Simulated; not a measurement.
AlN (P6_3mc), PBE, rigid bands: Condition of this run: functional PBE, cell relaxed with it. band gap 4.04 eV, N_c = 4.17e18 cm⁻³ and N_v = 6.44e19 cm⁻³ at 300 K, conductivity masses along x (a = (3.13, 0.00, 0.00) Å; b = (-1.57, 2.71, 0.00) Å; c = (0.00, 0.00, 5.02) Å) of 0.307 mₑ (electrons) and 3.73 mₑ (holes). Take k_BT = 0.02585 eV.

Task: A film of it is 3 nm thick, with its normal along the direction named. Estimate the confinement energies in an infinite well.

Result: ħ²π²/(2m t²) = 0.376 eV·nm²/(m/mₑ × t²) gives 136 meV for electrons and 11.2 meV for holes, so the gap would widen to about 4.19 eV. Finite barriers and nonparabolic bands lower this, and with several valleys or bands the heaviest mass along the normal sets the lowest level, not this average.

Task: Find the intrinsic carrier density and the intrinsic Fermi level.

Result: n_i = √(N_c N_v) exp(−E_g/2k_BT) = 1.64e19 × exp(−78.14) = 1.9e-15 cm⁻³. The level lies (k_BT/2) ln(N_v/N_c) = 35 meV from mid-gap (positive towards the conduction band). Each 0.1 eV added to the gap lowers n_i by a factor of 6.9.

Task: What thermal injection velocity √(2k_BT/πm) limits a ballistic channel along the direction named?

Result: 9.71e6 cm/s for electrons and 2.79e6 cm/s for holes, a ratio of √(m_h/m_e) = 3.49, for dilute carriers.

Rigid, parabolic bands with the computed gap; masses take one relaxation time for all states. Spin-orbit coupling is left out; where it splits the top of the valence band, N_v and the p-type Seebeck coefficient come out somewhat high without it.
